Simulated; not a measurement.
Consider SrTiO₃ in the cubic perovskite structure (space group Pm-3m, No. 221).

```xyz
5
Lattice="3.9364 0.0000 0.0000 0.0000 3.9364 0.0000 0.0000 0.0000 3.9364" Properties=species:S:1:pos:R:3 pbc="T T T"
Sr     0.0000     0.0000     0.0000
Ti     1.9682     1.9682     1.9682
O      1.9682     0.0000     1.9682
O      0.0000     1.9682     1.9682
O      1.9682     1.9682     0.0000
```

Cartesian axes are those of the cell as printed.

Calculations: PBE, PAW, 420 eV (without spin-orbit coupling).

Before the change:

```
Property    Result
--------  --------
Band gap   1.84 eV
Pressure  0.01 GPa
```

It is then changed as follows: the cell is stretched by 3.00 % along z with no lateral relaxation, atoms relaxed at fixed cell.

### Question
Predict the new energy relative to the base.

### Answer
The energy goes up by 9.6 meV/atom.

### Question
How does this affect the band gap?

### Answer
The band gap drops by 0.11 eV, from 1.84 eV to 1.73 eV.

### Question
What happens to the pressure?

### Answer
The pressure (mean of the normal stresses, compression positive) shrinks by 4.51 GPa (0.01 GPa → -4.50 GPa).

The cells carry an imposed strain or load. No phonon test of stability was made. The final runs are not spin-polarised. Many cubic perovskites are stable only at high temperature; tilts and polar distortions were not tested.
